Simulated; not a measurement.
Terminations of the (113) surface of germanium, measured from the surface '1 pair of surface atoms bonded, H on every dangling bond'. Atoms come from or go to: B: alpha boron, Cl: ½ Cl2(g), Ge: germanium, H: ½ H2(g), N: ½ N2(g), Si: silicon. ΔE is the energy of forming the row's surface from that one (negative: more stable at these reservoirs); the vacuum level's shift is aligned on the shared bottom. No zero-point or thermal terms. These are constructed structures in small cells; real faces may alloy, dewet or reconstruct in larger ones, and not all known structures of the face are among them. Slabs of about 14 Å with all that they carry, Fermi-Dirac smearing of 0.025 eV. Bottom of the slabs: built like the top, H on every dangling bond, free. Relaxed from the named starts with such symmetry as they have, on meshes of like density; energies extrapolated to zero smearing; no spin-orbit coupling, no U. Spin-polarised runs, if any, are marked in brackets, and their order is one that fits the cell; the others ran without spin. Where a second, spin-polarised start was run, the lower counts. A dash marks a value that is undefined for that row (no clear gap, or no work function of a gapped slab) or was not read reliably on its mesh.

Calculation: PBE (plane waves to 420 eV, PAW).

```json
[
 {"surface": "1 pair of surface atoms bonded, Cl on both atoms of one pair (paired Ge at depth 0.0 Å), H elsewhere", "atoms added per 1x1": "+1 Cl, -1 H", "ΔE per 1x1 (eV)": "-1.46", "slab gap (eV)": "0.77", "shift of the vacuum level (eV)": "1.07", "work function (eV)": "–"},
 {"surface": "1 pair of surface atoms bonded, Si on the surface atoms and those under them, no caps (1 Si–Si bonds formed)", "atoms added per 1x1": "-4 Ge, -2 H, +4 Si", "ΔE per 1x1 (eV)": "1.55", "slab gap (eV)": "0.54", "shift of the vacuum level (eV)": "0.33", "work function (eV)": "–"},
 {"surface": "1 pair of surface atoms bonded, one Cl, on a one-bond Ge at depth 0.4 Å [spin start, no net moment]", "atoms added per 1x1": "+0.5 Cl, -2 H", "ΔE per 1x1 (eV)": "0.00", "slab gap (eV)": "–", "shift of the vacuum level (eV)": "0.63", "work function (eV)": "5.14"},
 {"surface": "1 pair of surface atoms bonded, Si on one of 4 atoms of the third shell, Cl on every dangling bond", "atoms added per 1x1": "+2 Cl, -0.5 Ge, -2 H, +0.5 Si", "ΔE per 1x1 (eV)": "___", "slab gap (eV)": "0.75", "shift of the vacuum level (eV)": "1.59", "work function (eV)": "–"},
 {"surface": "1 pair of surface atoms bonded, B on one of 4 atoms under the surface, H on every dangling bond (1 B–Ge bonds formed) [spin start, no net moment]", "atoms added per 1x1": "+0.5 B, -0.5 Ge", "ΔE per 1x1 (eV)": "0.79", "slab gap (eV)": "–", "shift of the vacuum level (eV)": "0.36", "work function (eV)": "5.19"},
 {"surface": "1 pair of surface atoms bonded, Cl on both atoms of one pair (paired Ge at depth 0.0 Å) alone", "atoms added per 1x1": "+1 Cl, -2 H", "ΔE per 1x1 (eV)": "___", "slab gap (eV)": "0.29", "shift of the vacuum level (eV)": "1.14", "work function (eV)": "–"},
 {"surface": "1 pair of surface atoms bonded, NH2 on every dangling bond (like top atoms buckled by 0.5 Å)", "atoms added per 1x1": "+2 H, +2 N", "ΔE per 1x1 (eV)": "-1.51", "slab gap (eV)": "0.78", "shift of the vacuum level (eV)": "-0.43", "work function (eV)": "–"},
 {"surface": "1 pair of surface atoms bonded, Cl on 3 of 4 dangling bonds, none on a paired Ge at depth 0.0 Å [spin, 0.8 μB a cell]", "atoms added per 1x1": "+1.5 Cl, -2 H", "ΔE per 1x1 (eV)": "-1.79", "slab gap (eV)": "–", "shift of the vacuum level (eV)": "1.43", "work function (eV)": "6.01"},
 {"surface": "1 pair of surface atoms bonded, H on 3 of 4 dangling bonds, none on a one-bond Ge at depth 0.4 Å [spin, 1.0 μB a cell]", "atoms added per 1x1": "-0.5 H", "ΔE per 1x1 (eV)": "___", "slab gap (eV)": "–", "shift of the vacuum level (eV)": "0.07", "work function (eV)": "–"},
 {"surface": "1 pair of surface atoms bonded, B on one of 4 surface atoms (three bonds, no cap there), Cl on every dangling bond elsewhere (1 B–Ge bonds formed)", "atoms added per 1x1": "+0.5 B, +1.5 Cl, -0.5 Ge, -2 H", "ΔE per 1x1 (eV)": "-1.34", "slab gap (eV)": "0.42", "shift of the vacuum level (eV)": "1.52", "work function (eV)": "–"},
 {"surface": "1 pair of surface atoms bonded, Si on one of 4 atoms under the surface, Cl on every dangling bond", "atoms added per 1x1": "+2 Cl, -0.5 Ge, -2 H, +0.5 Si", "ΔE per 1x1 (eV)": "-2.68", "slab gap (eV)": "0.75", "shift of the vacuum level (eV)": "1.62", "work function (eV)": "–"},
 {"surface": "1 pair of surface atoms bonded, Si on all surface atoms, H on every dangling bond", "atoms added per 1x1": "-2 Ge, +2 Si", "ΔE per 1x1 (eV)": "-0.15", "slab gap (eV)": "0.76", "shift of the vacuum level (eV)": "-0.02", "work function (eV)": "–"}
]
```

Problem. What belongs in the gaps?

Solution. 
- 1 pair of surface atoms bonded, Si on one of 4 atoms of the third shell, Cl on every dangling bond, ΔE per 1x1 (eV): -2.71
- 1 pair of surface atoms bonded, Cl on both atoms of one pair (paired Ge at depth 0.0 Å) alone, ΔE per 1x1 (eV): -0.90
- 1 pair of surface atoms bonded, H on 3 of 4 dangling bonds, none on a one-bond Ge at depth 0.4 Å [spin, 1.0 μB a cell], ΔE per 1x1 (eV): 0.35
